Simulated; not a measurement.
Structures of equal composition on the (100) surface of rock-salt TiN: Cr on all Ti sites of the second plane; Cr on all Ti sites of the top plane. The slabs share one bottom face, and each structure is named by its start. These are constructed structures in small cells; real faces may alloy, dewet or reconstruct in larger ones, and not all known structures of the face are among them. Slabs of about 13 Å with all that they carry, Fermi-Dirac smearing of 0.1 eV. Bottom of the slabs: a bare face, its two planes held. Relaxed from the named starts with such symmetry as they have, on meshes of like density; energies extrapolated to zero smearing; no spin-orbit coupling, no U. Spin-polarised runs, if any, are marked in brackets, and their order is one that fits the cell; the others ran without spin.

Host crystal: rock-salt TiN, a metal or without a clear band gap (PBE).

Level of theory: PBE (plane waves to 420 eV, PAW).

Q: Rank these by energy per 1x1 cell (lowest first), as PBE gives it.

A: Cr on all Ti sites of the second plane (0.000 eV [spin, 2.0 μB a cell]), Cr on all Ti sites of the top plane (0.485 eV [spin, 2.6 μB a cell])
